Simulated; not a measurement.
# (CaS)6/(AgBr)6 rock salt (001) superlattice on BaO

A (001) superlattice of 6 layers of CaS and 6 of AgBr (both in the rock salt type), in-plane lattice that of BaO; the cell holds Ca6S6Ag6Br6.

Values marked by level come from PBE (plane waves to 420 eV, PAW); HSE06 (plane waves to 420 eV, PAW). Geometries and values that name no level are of the first. No spin–orbit coupling; PBE gaps are too small against experiment. Its k-point mesh 6×6×1, Fermi–Dirac width 0.01 eV. HSE06 ran on meshes of its own (4×4×1); its edges and gaps are taken over the mesh and over extra points off it, mostly where PBE has its edges.

- period = 36.53 Å
- in-plane lattice vector = 3.941 Å
- strain of bulk CaS held on this lattice, in plane and along the normal = -2.42 %, then +0.97 %
- strain of bulk AgBr held on this lattice, in plane and along the normal = -4.56 %, then +6.85 %
- PBE gap of the superlattice over the mesh and listed points off it = 0.61 eV
- band offsets = not given, since the middle of a layer isn't like its bulk (the averaged potential bends, or planes rumple or pair)
- HSE06 gap of the superlattice over the mesh and listed points off it = 1.88 eV

```yaml
crystal:
  lattice:
    - [3.94120, 0.00000, 0.00000]
    - [0.00000, 3.94120, 0.00000]
    - [0.00000, 0.00000, 36.52533]
  atoms:
    - { symbol: Ca, position: [0.00000, 0.00000, 0.00559] }
    - { symbol: S, position: [0.50000, 0.50000, 0.00875] }
    - { symbol: Ca, position: [0.50000, 0.50000, 0.08674] }
    - { symbol: S, position: [0.00000, 0.00000, 0.08589] }
    - { symbol: Ca, position: [0.00000, 0.00000, 0.16508] }
    - { symbol: S, position: [0.50000, 0.50000, 0.16539] }
    - { symbol: Ca, position: [0.50000, 0.50000, 0.24438] }
    - { symbol: S, position: [0.00000, 0.00000, 0.24407] }
    - { symbol: Ca, position: [0.00000, 0.00000, 0.32272] }
    - { symbol: S, position: [0.50000, 0.50000, 0.32357] }
    - { symbol: Ca, position: [0.50000, 0.50000, 0.40387] }
    - { symbol: S, position: [0.00000, 0.00000, 0.40071] }
    - { symbol: Ag, position: [0.00000, 0.00000, 0.47057] }
    - { symbol: Br, position: [0.50000, 0.50000, 0.48814] }
    - { symbol: Ag, position: [0.50000, 0.50000, 0.58089] }
    - { symbol: Br, position: [0.00000, 0.00000, 0.57472] }
    - { symbol: Ag, position: [0.00000, 0.00000, 0.65796] }
    - { symbol: Br, position: [0.50000, 0.50000, 0.66289] }
    - { symbol: Ag, position: [0.50000, 0.50000, 0.75150] }
    - { symbol: Br, position: [0.00000, 0.00000, 0.74658] }
    - { symbol: Ag, position: [0.00000, 0.00000, 0.82857] }
    - { symbol: Br, position: [0.50000, 0.50000, 0.83474] }
    - { symbol: Ag, position: [0.50000, 0.50000, 0.93890] }
    - { symbol: Br, position: [0.00000, 0.00000, 0.92132] }
```
